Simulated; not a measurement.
Start of a relaxation of (Si,Sn) alloy cell Sn3Si5 (diamond start), prepared with a machine-learned potential:

```
CELL_PARAMETERS angstrom
     -6.25032     6.25038     5.93637
      6.25038    -6.25031     5.93637
      5.53847     5.53846    -5.93700
ATOMIC_POSITIONS crystal
  Sn 0.95980 0.19738 0.74228
  Si 0.97990 0.53980 0.49455
  Si 0.99614 0.74932 0.24499
  Si 0.25121 0.99910 0.74878
  Si 0.01267 0.97690 0.98581
  Sn 0.22880 0.19873 0.49731
  Sn 0.20930 0.50222 0.26979
  Sn 0.44042 0.74108 0.75214
  Si 0.23639 0.78824 0.01152
  Si 0.49417 0.01202 0.50487
  Si 0.53415 0.24118 0.25365
  Si 0.78602 0.49919 0.75237
  Sn 0.49948 0.46306 0.02219
  Si 0.77455 0.73513 0.50387
  Sn 0.70500 0.94677 0.24022
  Si 0.74271 0.26058 0.98966
  Sn 0.24779 0.54070 0.98022
  Si 0.21021 0.77010 0.75545
  Si 0.25081 0.96397 0.49763
  Si 0.50883 0.21585 0.99633
  Sn 0.28694 0.25054 0.22780
  Sn 0.55126 0.52119 0.75272
  Sn 0.55262 0.79020 0.50772
  Sn 0.80324 0.04499 0.00978
  Si 0.48942 0.00730 0.26033
  Si 0.73798 0.25584 0.74513
  Si 0.75089 0.49879 0.50122
  Si 0.00068 0.75386 0.00501
  Si 0.77311 0.73734 0.26420
  Si 0.01487 0.97545 0.74613
  Sn 0.00890 0.30958 0.49786
  Si 0.96176 0.51361 0.23848
```

Method: PBE (plane waves to 420 eV, PAW). No spin–orbit coupling. Its k-point mesh 3×3×3, Fermi–Dirac width 0.01 eV.

Held fixed: nothing of the cell; free forces relaxed under 0.03 eV/Å.

Problem. What does it relax into, and how much energy is released?

Solution. The energy falls by 2.696 eV, and the end has space group C2, which the start had and the run cannot lower.

```
CELL_PARAMETERS angstrom
     -5.92681     5.93185     5.86970
      5.93185    -5.92681     5.86970
      5.83298     5.83298    -5.86569
ATOMIC_POSITIONS crystal
  Sn 0.97424 0.22456 0.75138
  Si 0.99199 0.52486 0.49921
  Si 0.00551 0.75135 0.25082
  Si 0.25180 0.99630 0.75092
  Si 0.99750 0.96925 0.97459
  Sn 0.24673 0.22296 0.49508
  Sn 0.22765 0.50089 0.25343
  Sn 0.47848 0.75440 0.74812
  Si 0.24145 0.77599 0.00187
  Si 0.49384 0.01940 0.50090
  Si 0.52438 0.24932 0.25075
  Si 0.77717 0.50298 0.74853
  Sn 0.52084 0.49474 0.02498
  Si 0.77362 0.74305 0.50501
  Sn 0.72766 0.97912 0.24825
  Si 0.74437 0.26804 0.99827
  Sn 0.24911 0.52235 0.99657
  Si 0.22514 0.75801 0.75079
  Si 0.24702 0.97283 0.50147
  Si 0.50068 0.22562 0.99925
  Sn 0.25526 0.22916 0.22502
  Sn 0.52704 0.50328 0.75492
  Sn 0.52544 0.77576 0.49862
  Sn 0.77088 0.02234 0.00175
  Si 0.48196 0.00563 0.25173
  Si 0.73060 0.25616 0.74911
  Si 0.75370 0.49820 0.49908
  Si 0.99865 0.74449 0.99918
  Si 0.78075 0.75250 0.27541
  Si 0.00695 0.97638 0.74499
  Sn 0.99560 0.27152 0.50188
  Si 0.97401 0.50855 0.24813
```
